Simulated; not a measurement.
# Worked sum: energy of one form of Ga over another

Consider the energy of one form of Ga over another. The value is E(A) − E(B), in meV per atom.

A: Ga (diamond, Fd-3m), 2 atoms in the cell; this is a structure built by hand that this text hasn't matched to a measured one.
```xyz
2
Lattice="0.0000 2.9408 2.9408 2.9408 0.0000 2.9408 2.9408 2.9408 0.0000" Properties=species:S:1:pos:R:3 pbc="T T T"
Ga     4.4112     4.4112     4.4112
Ga     2.9408     2.9408     2.9408
```

B: Ga (Cmce), 4 atoms in the cell.
```yaml
crystal:
  lattice:
    - [2.29571, -3.86758, 0.00000]
    - [2.29571, 3.86758, 0.00000]
    - [0.00000, 0.00000, 4.57701]
  atoms:
    - { symbol: Ga, position: [0.15624, 0.84376, 0.91689] }
    - { symbol: Ga, position: [0.84376, 0.15624, 0.08311] }
    - { symbol: Ga, position: [0.34376, 0.65624, 0.41689] }
    - { symbol: Ga, position: [0.65624, 0.34376, 0.58311] }
```

Method: PAW, neutral cells at 0 K with nuclei at rest, on structures from PBE. The program runs with its default PAW set. Other levels take these structures. The lattices are those relaxed with PBE, so at other levels the solids can be strained, which adds to the spread. A dispersion term (D3(BJ), or D4 for r2SCAN) was computed beside these levels and is taken off wherever the name lacks it. No phonons were computed, so the higher form may be unstable once its symmetry is let go.

Total energies of the cells in eV, at zero smearing width. They compare only within one column; the weights balance every element.

```tsv
cell	atoms	weight	r2SCAN	PBE+D3(BJ)
A: Ga (diamond)	2	+2	-7579.88508	-7565.93572
B: Ga (Cmce)	4	−1	-15161.02595	-15133.22259
```

r2SCAN: 2 × (-7579.88508) − (-15161.02595) = 1.256 eV; dividing by 4 atoms gives 314 meV/atom.

PBE+D3(BJ): 2 × (-7565.93572) − (-15133.22259) = 1.351 eV; dividing by 4 atoms gives 338 meV/atom.

What follows from the r2SCAN value: Against the thermal energy at 300 K, k_BT = 25.9 meV, the difference of 314.0 meV per atom is 12 k_BT. To turn the order at 1000 K, where k_BT = 86.2 meV, the higher one would need 3.6 k_B per atom more entropy.
